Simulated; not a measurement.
Al: biaxial strain −2.50 %, plane normal [111], relaxed out of plane

The reference is Al in the fcc (Cu type) structure (space group Fm-3m, No. 225; a = 4.0412 Å; relaxed with 0.1 eV smearing). Axes: x, y, z lie along the cube axes.

It is then changed as follows: biaxial strain −2.50 %, plane normal [111], relaxed out of plane (Cartesian); in-plane vectors clamped, the third vector and the atoms free.

Level of theory: PBE/PAW, without spin-orbit coupling. k-mesh 28×28×28 (Γ-centred); smearing 0.1 eV (Fermi–Dirac).

| quantity | base | changed | shift |
|---|---|---|---|
| volume per atom | 16.50 Å³ | 16.06 Å³ | -0.44 Å³ |
| energy relative to the base (free energy F) | 0 meV/atom | +8.6 meV/atom | +8.6 meV/atom |
| pressure (mean of the normal stresses, compression positive) | 0.0 GPa | 2.5 GPa | +2.5 GPa |
| band gap | zero | zero | – |
| out-of-plane strain | – | +2.39 % | – |
| ratio −ε⊥/ε∥ | – | 0.96 | – |
| mean in-plane stress (compression positive) | – | +3.7 GPa | – |

Final structure (turned so that z lies along the plane normal):

```yaml
crystal:
  lattice:
    - [2.78615, 0.00000, 0.00000]
    - [1.39308, 2.41288, 0.00000]
    - [1.39308, -0.80429, 2.38901]
  atoms:
    - { symbol: Al, position: [0.00000, 0.00000, 0.00000] }
```

No phonon test of stability was made.
